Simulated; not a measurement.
**By hand: energy of one form of ZnCu over another**

Subject: the energy of one form of ZnCu over another. The value is E(A) − E(B), in meV per atom.

A: ZnCu (Fd-3m), 4 atoms in the cell; this is a structure built by hand that this text hasn't matched to a measured one; spin state with PBE: run without spin.
```yaml
crystal:
  lattice:
    - [0.00000, 2.96662, 2.96662]
    - [2.96662, 0.00000, 2.96662]
    - [2.96662, 2.96662, 0.00000]
  atoms:
    - { symbol: Cu, position: [0.00000, 0.00000, 0.00000] }
    - { symbol: Cu, position: [0.25000, 0.25000, 0.25000] }
    - { symbol: Zn, position: [0.50000, 0.50000, 0.50000] }
    - { symbol: Zn, position: [0.75000, 0.75000, 0.75000] }
```

B: ZnCu (CsCl type, Pm-3m), 2 atoms in the cell; spin state with PBE: run without spin. Conventional cell: a = b = c = 2.9635 Å, α = β = γ = 90.00°.

Method: PAW, neutral cells at 0 K with nuclei at rest, on structures from PBE. The program runs with its PAW set soft_1. Other levels take these structures. The lattices are those relaxed with PBE, so at other levels the solids can be strained, which adds to the spread. A dispersion term (D3(BJ), or D4 for r2SCAN) was computed beside these levels and is taken off wherever the name lacks it. No phonons were computed, so the higher form may be unstable once its symmetry is let go.

Total energies of the cells in eV, at zero smearing width. They compare only within one column; the weights balance every element.

```json
[
 {"cell": "A: ZnCu (Fd-3m)", "atoms": "4", "weight": "+1", "r2SCAN": "-19914.10527", "r2SCAN+D4": "-19914.72212"},
 {"cell": "B: ZnCu (CsCl type)", "atoms": "2", "weight": "−2", "r2SCAN": "-9957.12879", "r2SCAN+D4": "-9957.43833"}
]
```

r2SCAN: (-19914.10527) − 2 × (-9957.12879) = 0.152 eV; dividing by 4 atoms gives 38 meV/atom.

r2SCAN+D4: (-19914.72212) − 2 × (-9957.43833) = 0.155 eV; dividing by 4 atoms gives 39 meV/atom.

What follows from the r2SCAN value: Against the thermal energy at 300 K, k_BT = 25.9 meV, the difference of 38.1 meV per atom is 1.5 k_BT. To turn the order at 1000 K, where k_BT = 86.2 meV, the higher one would need 0.44 k_B per atom more entropy.
